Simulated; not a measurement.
Y (hcp (Mg type), P6_3/mmc), quasi-harmonic approximation with DFT at the PBEsol level, phonons on a 3×3×3 q-mesh. The negative α_a is a result of this calculation, not of experiment: near room temperature, real yttrium expands along both axes.

```json
[
 {"T (K)": "50", "α_a (10⁻⁶/K)": "-2.2", "α_c (10⁻⁶/K)": "11.4", "C_P (J/mol/K)": "___", "bulk modulus B_T (GPa)": "42.8", "γ": "0.44"},
 {"T (K)": "100", "α_a (10⁻⁶/K)": "-2.6", "α_c (10⁻⁶/K)": "19.4", "C_P (J/mol/K)": "21.0", "bulk modulus B_T (GPa)": "42.3", "γ": "0.54"},
 {"T (K)": "150", "α_a (10⁻⁶/K)": "-3.1", "α_c (10⁻⁶/K)": "22.7", "C_P (J/mol/K)": "23.6", "bulk modulus B_T (GPa)": "41.8", "γ": "0.55"},
 {"T (K)": "200", "α_a (10⁻⁶/K)": "-3.7", "α_c (10⁻⁶/K)": "24.7", "C_P (J/mol/K)": "24.8", "bulk modulus B_T (GPa)": "___", "γ": "0.55"},
 {"T (K)": "250", "α_a (10⁻⁶/K)": "-4.3", "α_c (10⁻⁶/K)": "26.4", "C_P (J/mol/K)": "25.5", "bulk modulus B_T (GPa)": "40.7", "γ": "0.54"}
]
```

Question: Some entries are withheld; supply them.

Answer: 
- 50, C_P (J/mol/K): 12.8
- 200, bulk modulus B_T (GPa): 41.2

No phase change or melting is allowed for: the numbers belong to this structure as given.
